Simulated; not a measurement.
# LaF3 (P6₃/mmc, No. 194, 8 atoms in the cell; start mp-8354; a measured phase of this formula has another space group): lattice parameter c by level of theory

No measured value is used here.

```
level (code)         value (Å)
-------------------  ---------
LDA               [?]
PBE             7.385
PBEsol          7.287
PBE-D3(BJ)      7.347
PBE-D4          7.348
```

**Question.** Some entries are withheld; supply them.

**Answer.** 
- LDA, value (Å): 7.208

LDA, PBE, PBEsol, PBE-D3(BJ), PBE-D4: the relaxation could not lower the start's symmetry, so the cell can be a saddle point above a distorted one. The program's density-functional and Hartree–Fock values are scalar-relativistic unless marked +SOC, with PAW data made under PBE.

A start named mp-… is a Materials Project structure, which need not be a measured phase.
